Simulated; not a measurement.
# Response to strain in HgSe

The reference is HgSe in the zinc blende structure (space group F-43m, No. 216; a = 6.183 Å). Axes: x, y, z lie along the cube axes.

Strains are applied to the cell and any free atomic positions relax; under biaxial strain the out-of-plane vector relaxes too; under stress the whole cell relaxes.

Method: r2SCAN, PAW, cutoff 500 eV, spin-orbit coupling left out.

Notes on the quantities. energy relative to the base: free energy F; pressure: mean of the normal stresses, compression positive.

```csv
change,space group,energy relative to the base,volume per atom,pressure
base,F-43m (No. 216),0 meV/atom,29.55 Å³,0.0 GPa
"biaxial strain +1.77 %, plane normal [001], relaxed out of plane",I-4m2 (No. 119),+2.0 meV/atom,29.77 Å³,-0.4 GPa
isotropic strain +0.84 %,F-43m (No. 216),+2.8 meV/atom,30.30 Å³,-1.2 GPa
isotropic strain +1.10 %,F-43m (No. 216),+4.8 meV/atom,30.54 Å³,-1.5 GPa
isotropic strain +5.54 %,F-43m (No. 216),+103 meV/atom,34.74 Å³,___
uniaxial strain ε_xx = −4.83 %,I-4m2 (No. 119),+13 meV/atom,28.13 Å³,2.7 GPa
uniaxial strain ε_yy = −2.13 %,I-4m2 (No. 119),+2.5 meV/atom,28.92 Å³,1.1 GPa
uniaxial strain ε_zz = +0.62 %,I-4m2 (No. 119),+0.2 meV/atom,29.74 Å³,-0.3 GPa
"uniaxial stress, 1 GPa tension along x",I-4m2 (No. 119),+3.8 meV/atom,29.70 Å³,–
"uniaxial stress, 3 GPa tension along z",I-4m2 (No. 119),+26 meV/atom,___,–
```

Problem. What belongs in the blanks?

Solution. 
- isotropic strain +5.54 %, pressure: -5.4 GPa
- uniaxial stress, 3 GPa tension along z, volume per atom: 29.89 Å³

The mesh was chosen for an insulator and is coarse for the gapless case. Beyond what the load breaks, stability against distortions was not tested. All final runs are without spin polarisation.
